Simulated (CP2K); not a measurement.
```
Li2O
1.0
    3.25050     0.00000     0.00000
    1.62525     2.81501     0.00000
    0.00000     0.00000    17.98101
Li O
4 2
Direct
  0.33333   0.33333   0.38930
  0.00000   0.00000   0.46310
  0.66667   0.66667   0.53690
  0.33333   0.33333   0.61070
  0.66667   0.66667   0.42620
  0.00000   0.00000   0.57380
```

Computed with LDA (Pade form), GPW, DZVP-MOLOPT-SR-GTH basis, GTH-PADE potentials (GTH_POTENTIALS) (CP2K 2026.2).

The set-up and first iterations of a CP2K log for a (111) slab of Li2O (cut from a parent of space group no. 225; 6 atoms in the cell):

```
 GLOBAL| Method name                                                        CP2K
 GLOBAL| Project name                                                       bulk
 GLOBAL| Run type                                                   ENERGY_FORCE

 TOTAL NUMBERS AND MAXIMUM NUMBERS

  Total number of            - Atomic kinds:                                   2
                             - Atoms:                                          6
                             - Shell sets:                                     6
                             - Shells:                                        26
                             - Primitive Cartesian functions:                 30
                             - Cartesian basis functions:                     52
                             - Spherical basis functions:                     50

  Maximum angular momentum of- Orbital basis functions:                        2
   [... lines left out ...]
                        eps_scf:                                        1.00E-07
                        eps_diis:                                       1.00E-01
                        eps_eigval:                                     1.00E-05
                        level_shift [a.u.]:                             0.000000
                        added MOs                                         5    0
                        Mixing method:                            BROYDEN_MIXING
                                                charge density mixing in g-space
                        Smear method:                                FERMI_DIRAC
                        Electronic temperature [K]:                        232.1
                        Electronic temperature [a.u.]:                  7.35E-04
                        Accuracy threshold:                             1.00E-10
                        No outer SCF

 Extrapolation method: initial_guess

 Number of electrons:                                                         24
 Number of occupied orbitals:                                                 12
 Number of molecular orbitals:                                                17

 Number of orbital functions:                                                 50
 Number of independent orbital functions:                                     50
 SCF WAVEFUNCTION OPTIMIZATION

  Step     Update method      Time    Convergence         Total energy    Change
     1 NoMix/Diag. 0.40E+00      -     0.69092464       -62.0484556228 -6.20E+01
     2 Broy./Diag. 0.40E+00      -     0.26731794       -58.5364099686  3.51E+00
     3 Broy./Diag. 0.40E+00      -     0.04286251       -61.4740624044 -2.94E+00
     4 Broy./Diag. 0.40E+00      -     0.03118368       -61.4011515411  7.29E-02
     5 Broy./Diag. 0.40E+00      -     0.01744058       -61.5192616806 -1.18E-01
     6 Broy./Diag. 0.40E+00      -     0.03576429       -61.7119071479 -1.93E-01
```

Problem. Will this run converge, and how will it end?

Solution. The run converged in 28 iterations. Its thresholds were met; that alone does not show that basis and mesh suffice. It ends on: free energy E − TS -1680.2333 eV; top of the valence band (on the code's own zero) -2.50 eV; gap on the k-point mesh 2.84 eV; pressure averaged over the cell with its vacuum -2.41 GPa; largest force (vector length) 0.161 eV/Å. The log goes on:

```
   [... 18 lines left out ...]
    25 Broy./Diag. 0.40E+00      -     0.00000014       -61.7474346543  5.40E-07
    26 Broy./Diag. 0.40E+00      -     0.00000020       -61.7474344384  2.16E-07
    27 Broy./Diag. 0.40E+00      -     0.00000018       -61.7474345380 -9.96E-08
    28 Broy./Diag. 0.40E+00      -     0.00000005       -61.7474344793  5.87E-08
  *** SCF run converged in    28 steps ***

  Overlap energy of the core charge distribution:               0.00000000000039
  Self energy of the core charge distribution:               -107.41241651600114
  Core Hamiltonian energy:                                     24.88894408310344
  Hartree energy:                                              34.81253012145048
  Exchange-correlation energy:                                -14.03649216783708
  Electronic entropic energy:                                  -0.00000000000000
  Fermi energy:                                                -0.02928541127231

  Total energy:                                               -61.74743447928392
  Total energy (extrapolated to T->0):                        -61.74743447928392

 ENERGY| Total FORCE_EVAL ( QS ) energy [hartree]            -61.747434450235787

 FORCES| Atomic forces [hartree/bohr]
 FORCES|   Atom     x               y               z               |f|
   [... lines left out ...]
 FORCES| Total atomic force                                       6.84427178E-07

 STRESS| Analytical stress tensor [bar]
 STRESS|                        x                   y                   z
 STRESS|      x       -3.27352867608E+04   2.16860123224E+00   2.15083598601E-02
 STRESS|      y        2.16860123224E+00  -3.27378834526E+04   4.90706374148E-04
 STRESS|      z        2.15083598601E-02   4.90706374148E-04  -6.83826336185E+03
 STRESS| 1/3 Trace                                            -2.41038111918E+04
```

For comparison: a first run was changed to give this one (KPOINTS/SCHEME: MONKHORST-PACK 4 4 1 → MONKHORST-PACK 22 22 1), and from it to this one the free energy is nearly the same (within 1 meV/atom), the largest force goes from 0.167 to 0.161 eV/Å and the gap on the mesh hardly changes (2.837 to 2.840 eV).

The starting cell has typed, rounded lattice constants, without a prior relaxation at this level. The slab is cut from that crystal, and its faces are unrelaxed. Its lattice was rescaled by up to half a per cent. Spin polarisation is off, though cut faces can carry moments; a gap of a slab can lie between surface states. Values carry the incompleteness of an atom-centred basis.

The run was DFT LDA (Pade form), GPW, DZVP-MOLOPT-SR-GTH basis, GTH-PADE potentials (GTH_POTENTIALS). Main settings of its input:

CUTOFF: 450 Ry
REL_CUTOFF: 50 Ry
SMEAR/METHOD: FERMI_DIRAC
ELECTRONIC_TEMPERATURE: 232.09 K
KPOINTS/SCHEME: MONKHORST-PACK 22 22 1
GAMMA_CENTERED: T
XC_FUNCTIONAL: PADE
Li/BASIS_SET: DZVP-MOLOPT-SR-GTH-q3
Li/POTENTIAL: GTH-PADE-q3
O/BASIS_SET: DZVP-MOLOPT-SR-GTH-q6
O/POTENTIAL: GTH-PADE-q6
METHOD: GPW
